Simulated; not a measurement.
A periodic model of molten Ta$_{36}$Si$_{16}$N$_{48}$: The frame is taken from the liquid, at a set temperature of 3300 K (mean kinetic temperature of the stretch 3197 K), run with the CHGNet potential and a short-range wall. N atoms were pushed apart under 1.9 Å during the dynamics, to hinder bonds among them. The volume is set by the preparation, not predicted. It is a model cell: composition and starting density were chosen by hand, and all elements were melted together. Formal charges leave 100 electrons over. Levels lie close to the Fermi energy in this frame, and no moments were tried. The stretch lasted under a few ps.

```yaml
crystal:
  lattice:
    - [10.84680, 0.00000, 0.00000]
    - [0.00000, 10.84680, 0.00000]
    - [0.00000, 0.00000, 10.84680]
  atoms:
    - { symbol: Ta, position: [0.80000, 0.35319, 0.30435] }
    - { symbol: Ta, position: [0.10723, 0.02810, 0.16546] }
    - { symbol: Ta, position: [0.63572, 0.24182, 0.12003] }
    - { symbol: Ta, position: [0.74621, 0.27522, 0.86774] }
    - { symbol: Ta, position: [0.59238, 0.04331, 0.80999] }
    - { symbol: Ta, position: [0.29570, 0.82042, 0.81133] }
    - { symbol: Ta, position: [0.76293, 0.80062, 0.68847] }
    - { symbol: Ta, position: [0.22257, 0.23732, 0.23943] }
    - { symbol: Ta, position: [0.41166, 0.65894, 0.58319] }
    - { symbol: Ta, position: [0.78562, 0.97512, 0.95560] }
    - { symbol: Ta, position: [0.00844, 0.27243, 0.41534] }
    - { symbol: Ta, position: [0.46657, 0.76260, 0.19614] }
    - { symbol: Ta, position: [0.07201, 0.38064, 0.69431] }
    - { symbol: Ta, position: [0.85151, 0.53143, 0.75400] }
    - { symbol: Ta, position: [0.54800, 0.34178, 0.43287] }
    - { symbol: Ta, position: [0.97747, 0.66530, 0.22265] }
    - { symbol: Ta, position: [0.98377, 0.81091, 0.96418] }
    - { symbol: Ta, position: [0.28816, 0.29187, 0.50660] }
    - { symbol: Ta, position: [0.51911, 0.06961, 0.24181] }
    - { symbol: Ta, position: [0.83736, 0.74136, 0.42760] }
    - { symbol: Ta, position: [0.22154, 0.60571, 0.37036] }
    - { symbol: Ta, position: [0.39320, 0.53827, 0.80391] }
    - { symbol: Ta, position: [0.78390, 0.87554, 0.18640] }
    - { symbol: Ta, position: [0.61937, 0.52983, 0.22290] }
    - { symbol: Ta, position: [0.05259, 0.20340, 0.96130] }
    - { symbol: Ta, position: [0.31275, 0.28200, 0.85349] }
    - { symbol: Ta, position: [0.04010, 0.75963, 0.62834] }
    - { symbol: Ta, position: [0.67049, 0.58456, 0.55624] }
    - { symbol: Ta, position: [0.39929, 0.34608, 0.09356] }
    - { symbol: Ta, position: [0.04999, 0.53892, 0.93324] }
    - { symbol: Ta, position: [0.54450, 0.94929, 0.54935] }
    - { symbol: Ta, position: [0.04050, 0.52466, 0.49249] }
    - { symbol: Ta, position: [0.56345, 0.73798, 0.88587] }
    - { symbol: Ta, position: [0.34675, 0.02037, 0.38456] }
    - { symbol: Ta, position: [0.93103, 0.98912, 0.74132] }
    - { symbol: Ta, position: [0.77713, 0.65404, 0.03922] }
    - { symbol: Si, position: [0.58845, 0.75037, 0.42256] }
    - { symbol: Si, position: [0.85543, 0.21670, 0.62860] }
    - { symbol: Si, position: [0.05760, 0.97421, 0.54114] }
    - { symbol: Si, position: [0.79672, 0.10134, 0.41189] }
    - { symbol: Si, position: [0.35878, 0.07297, 0.67234] }
    - { symbol: Si, position: [0.02039, 0.37882, 0.18823] }
    - { symbol: Si, position: [0.12857, 0.14537, 0.67636] }
    - { symbol: Si, position: [0.48835, 0.54232, 0.37820] }
    - { symbol: Si, position: [0.28038, 0.85883, 0.03257] }
    - { symbol: Si, position: [0.57435, 0.48632, 0.92050] }
    - { symbol: Si, position: [0.74040, 0.41916, 0.06358] }
    - { symbol: Si, position: [0.48196, 0.40506, 0.66422] }
    - { symbol: Si, position: [0.56845, 0.23208, 0.63513] }
    - { symbol: Si, position: [0.25601, 0.81701, 0.53976] }
    - { symbol: Si, position: [0.22285, 0.49293, 0.17367] }
    - { symbol: Si, position: [0.86950, 0.25002, 0.11159] }
    - { symbol: N, position: [0.41564, 0.96322, 0.79614] }
    - { symbol: N, position: [0.35361, 0.20621, 0.37094] }
    - { symbol: N, position: [0.70615, 0.15876, 0.70740] }
    - { symbol: N, position: [0.39195, 0.66363, 0.35765] }
    - { symbol: N, position: [0.61116, 0.12658, 0.47299] }
    - { symbol: N, position: [0.80589, 0.26040, 0.47786] }
    - { symbol: N, position: [0.83207, 0.46304, 0.93238] }
    - { symbol: N, position: [0.43778, 0.16478, 0.77141] }
    - { symbol: N, position: [0.70488, 0.87721, 0.83576] }
    - { symbol: N, position: [0.50421, 0.36531, 0.83747] }
    - { symbol: N, position: [0.55330, 0.77531, 0.66230] }
    - { symbol: N, position: [0.08346, 0.70702, 0.45015] }
    - { symbol: N, position: [0.88688, 0.88464, 0.54745] }
    - { symbol: N, position: [0.33714, 0.91452, 0.16918] }
    - { symbol: N, position: [0.48614, 0.90096, 0.36319] }
    - { symbol: N, position: [0.63180, 0.37085, 0.58605] }
    - { symbol: N, position: [0.67296, 0.81429, 0.05801] }
    - { symbol: N, position: [0.21238, 0.12098, 0.81777] }
    - { symbol: N, position: [0.11904, 0.14030, 0.34165] }
    - { symbol: N, position: [0.52017, 0.64736, 0.06425] }
    - { symbol: N, position: [0.94650, 0.83681, 0.28573] }
    - { symbol: N, position: [0.79791, 0.67265, 0.24137] }
    - { symbol: N, position: [0.25284, 0.71017, 0.67288] }
    - { symbol: N, position: [0.96026, 0.65002, 0.05985] }
    - { symbol: N, position: [0.86054, 0.33601, 0.69463] }
    - { symbol: N, position: [0.41481, 0.83201, 0.95740] }
    - { symbol: N, position: [0.68659, 0.83839, 0.51713] }
    - { symbol: N, position: [0.42176, 0.49650, 0.51773] }
    - { symbol: N, position: [0.07677, 0.82922, 0.79660] }
    - { symbol: N, position: [0.19225, 0.42344, 0.39909] }
    - { symbol: N, position: [0.29474, 0.48351, 0.95676] }
    - { symbol: N, position: [0.84056, 0.65415, 0.59896] }
    - { symbol: N, position: [0.95210, 0.46456, 0.30769] }
    - { symbol: N, position: [0.70341, 0.48851, 0.40255] }
    - { symbol: N, position: [0.18333, 0.13686, 0.06192] }
    - { symbol: N, position: [0.70124, 0.15978, 0.26787] }
    - { symbol: N, position: [0.34586, 0.93299, 0.59616] }
    - { symbol: N, position: [0.14076, 0.91333, 0.02523] }
    - { symbol: N, position: [0.10898, 0.35858, 0.87867] }
    - { symbol: N, position: [0.66127, 0.11858, 0.95959] }
    - { symbol: N, position: [0.91563, 0.11549, 0.84341] }
    - { symbol: N, position: [0.68023, 0.59492, 0.72050] }
    - { symbol: N, position: [0.44197, 0.19036, 0.11404] }
    - { symbol: N, position: [0.25962, 0.37925, 0.69620] }
    - { symbol: N, position: [0.93259, 0.95075, 0.06114] }
    - { symbol: N, position: [0.21526, 0.68729, 0.20050] }
    - { symbol: N, position: [0.43465, 0.42106, 0.27216] }
    - { symbol: N, position: [0.00366, 0.62972, 0.78911] }
```

All values below come from PBE, scalar-relativistic without spin-orbit coupling (plane waves to 420 eV, PAW). Sampling: one k-point at (1/4, 1/4, 1/4); Fermi-Dirac width 0.1 eV; no spin polarisation. One k-point is coarse where levels lie close to the Fermi energy, as here: forces can move by some tenths of an eV/Å on a denser mesh.

Task: What static pressure (without the ions' kinetic part) does the frame have on this sampling and cutoff?

Result: 9.79 GPa

Task: Which atoms bear the largest forces, and how large is the r.m.s. force component?

Result: N77 (13.77 eV/Å along [0.08, 0.80, 0.59]), Si38 (9.98 eV/Å along [-0.10, -0.85, -0.52]), Ta29 (7.98 eV/Å along [0.02, 1.00, -0.04]), Ta16 (7.88 eV/Å along [0.45, -0.01, 0.89]), N94 (7.84 eV/Å along [-0.01, -0.05, 1.00]), N93 (7.10 eV/Å along [-0.11, 0.70, 0.71]), Si49 (6.35 eV/Å along [0.23, -0.97, -0.01]), Ta35 (6.23 eV/Å along [0.32, -0.72, -0.61]). The r.m.s. component is 2.23 eV/Å.
